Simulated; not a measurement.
**Convergence series on TiO2 (P1, 6 atoms in the cell)**

```xyz
6
Lattice="4.5998 0.0000 0.0000 0.0000 4.5998 0.0000 0.0000 0.0000 2.9592" Properties=species:S:1:pos:R:3 pbc="T T T"
Ti     2.2771     2.3099    -0.0078
Ti     0.0261     0.0098     1.4586
O      3.1816     3.2101     1.4879
O      1.3707     1.3929     1.4992
O      3.7324     0.8934     0.0213
O      0.9116     3.6835    -0.0205
```

Method of the run: HSE06, PAW files made with PBE (plane waves).

The starting cell comes from a database of computed structures (which also holds hypothetical and non-ambient phases and stackings), without a prior relaxation at this level. Its atoms were displaced at random from the sites of space group no. 136. In the base run, with a pressure of about -3 GPa the cell is away from its equilibrium volume at this level. The program's pressure includes its estimate of the finite-basis (Pulay) stress.

Held fixed: basis.ecutwfc = 30.9 Ry; hamiltonian.xc = hse06; hamiltonian.pseudopotentials = {kind: paw} (the program's default PAW files); scf.occupations.method = fixed.

ΔF is the free energy per atom less that of the last row (4 4 5).

| kpoints.mp_grid.grid | ΔF (meV/atom) | pressure (GPa) | largest force (eV/Å) | gap on the mesh (eV) | k-points |
|---|---|---|---|---|---|
| 2 2 4 | 7.4 | -3.18 | 0.628 | 3.325 | 12 |
| 3 3 4 | 1.42 | -3.35 | 0.629 | 3.367 | 19 |
| 3 3 5 | 0.20 | -3.38 | 0.634 | 3.366 | 23 |
| 4 4 5 | 0.00 | -3.38 | 0.637 | 3.340 | 42 |

Energy within 0.5 meV/atom of the last row: from kpoints.mp_grid.grid = 3 3 5 on; the one before it is off by 1.4 meV/atom. Only the last setting checks this, so the series should go further.

The gap is read on the k-point mesh of the run and can differ from the gap over the whole zone at this level.

Keys are those of the program.
